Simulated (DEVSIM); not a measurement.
System: W/ZrO2/SiO2/p-Si capacitor, at 300 K.

```
layer (left to right)  material  thickness (nm)  Na (cm⁻³)
---------------------  --------  --------------  ---------
1                          ZrO2            13.0          -
2                          SiO2            1.10          -
3                            Si            9200     3.9e15
```

Metal gate on the left, work function 4.6 eV. Fixed charge at the semiconductor interface 0 cm⁻² (in units of +e); no interface traps.

This is a model device: material constants are rounded textbook-type values typed into the input, and sizes, dopings and lifetimes were drawn at random. Values at 300 K.

```csv
parameter,ZrO2,SiO2,Si
gap (eV),5.7,9,1.124
affinity (eV),2.6,0.9,4.05
permittivity,25,3.9,11.7
Nc (cm⁻³),-,-,2.86e19
Nv (cm⁻³),-,-,3.1e19
```

Model (solved in DEVSIM): 1D Poisson equation in equilibrium, Boltzmann statistics, complete ionisation; no quantum confinement or tunnelling. Metal contacts follow the ideal Schottky-Mott rule: no Fermi-level pinning, no interface dipoles.

Tabulate band edges, carrier densities and field at 0.1 V on the gate.

Energies count from the Fermi level of the right contact; mesh points crowd at the junctions.

| x (μm) | Ec (eV) | Ev (eV) | n (cm⁻³) | p (cm⁻³) | field (V/cm) |
|---|---|---|---|---|---|
| 0.000 | 1.900 | -3.800 | < 1e2 | < 1e2 | 10000 |
| 0.001670 | 1.902 | -3.798 | < 1e2 | < 1e2 | 10000 |
| 0.005488 | 1.906 | -3.794 | < 1e2 | < 1e2 | 10000 |
| 0.01024 | 1.911 | -3.789 | < 1e2 | < 1e2 | 10000 |
| 0.01296 | 1.913 | -3.787 | < 1e2 | < 1e2 | 25000 |
| 0.01372 | 3.618 | -5.382 | < 1e2 | < 1e2 | 66000 |
| 0.01494 | 0.472 | -0.652 | 3.3e11 | 3.5e8 | 22000 |
| 0.02017 | 0.484 | -0.640 | 2.1e11 | 5.4e8 | 21000 |
| 0.03163 | 0.508 | -0.616 | 8.4e10 | 1.4e9 | 21000 |
| 0.06288 | 0.570 | -0.554 | 7.6e9 | 1.5e10 | 19000 |
| 0.1419 | 0.700 | -0.424 | 4.9e7 | 2.4e12 | 14000 |
| 0.4806 | 0.888 | -0.236 | 34000 | 3.4e15 | 510 |
| 1.263 | 0.892 | -0.232 | 30000 | 3.9e15 | ≈ 0 |
| 3.241 | 0.892 | -0.232 | 30000 | 3.9e15 | ≈ 0 |
| 7.373 | 0.892 | -0.232 | 30000 | 3.9e15 | ≈ 0 |
| 8.502 | 0.892 | -0.232 | 30000 | 3.9e15 | ≈ 0 |
| 8.948 | 0.892 | -0.232 | 30000 | 3.9e15 | ≈ 0 |
| 9.112 | 0.892 | -0.232 | 30000 | 3.9e15 | ≈ 0 |
| 9.187 | 0.892 | -0.232 | 30000 | 3.9e15 | ≈ 0 |
| 9.205 | 0.892 | -0.232 | 30000 | 3.9e15 | ≈ 0 |
| 9.211 | 0.892 | -0.232 | 30000 | 3.9e15 | ≈ 0 |
| 9.214 | 0.892 | -0.232 | 30000 | 3.9e15 | ≈ 0 |
